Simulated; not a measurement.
Consider the formation energy of InF (Cmcm) from the elements. Reaction: In (I4/mmm) + 1/2 F2 (gas) → InF (Cmcm). A negative value means that the right-hand side lies lower. The value is per atom of the solid.

InF (Cmcm), 4 atoms in the cell; this is a structure built by hand that this text hasn't matched to a measured one, k-point mesh 8×10×10 on the run's own vectors.
```yaml
crystal:
  lattice:
    - [0.00000, 0.00000, 3.99872]
    - [-3.26095, 0.00000, 0.00000]
    - [1.63047, -6.00508, 0.00000]
  atoms:
    - { symbol: In, position: [0.75000, 0.37907, 0.75814] }
    - { symbol: In, position: [0.25000, 0.62093, 0.24186] }
    - { symbol: F, position: [0.75000, 0.18697, 0.37394] }
    - { symbol: F, position: [0.25000, 0.81303, 0.62606] }
```

In (I4/mmm), 1 atom in the cell, k-point mesh 24×24×24 on the run's own vectors. Conventional cell: a = b = 3.3743 Å, c = 4.5822 Å, α = β = γ = 90.00°. This cell is compressed along c relative to fcc, whereas real indium, of the same space group, is elongated along c.

An isolated F2 molecule (singlet) in a box of 11 × 11 × 13 Å.

Computed with an electronic-structure code (plane waves, PAW), the program's default PAW set, cutoff 420 eV, 500 eV for r2SCAN. The structures are at rest with PBE+D3(BJ); other levels are single points on them. HSE06 runs on coarser k-point meshes, mended by the PBE difference between the two meshes. Some cells are metallic or hold partly filled levels, where a hybrid on a coarse mesh is less sure. Neutral cells; Fermi-Dirac smearing of at most 0.10 eV in the solids, energies taken to zero width. The lattices are those relaxed with PBE+D3(BJ), so at other levels the solids can be strained, which adds to the spread. A dispersion term (D3(BJ), or D4 for r2SCAN) was computed beside these levels and is taken off wherever the name lacks it. Static lattices, no vibrational contributions. Spin-orbit coupling is left out.

**Question.** What value does PBE+D3(BJ) give?

**Answer.** -1.62 eV/atom, for In (I4/mmm) + 1/2 F2 (gas) → InF (Cmcm).

**Question.** How does the value move with the functional?

**Answer.** 
| Method | value (eV/atom) | less PBE+D3(BJ) |
|---|---|---|
| PBE | -1.62 | 0.00 |
| r2SCAN | -1.77 | -0.15 |
| HSE06 | -1.62 | 0.00 |

The levels span 0.15 eV/atom, from r2SCAN (-1.77) to PBE (-1.62).

The program is a first-principles code.
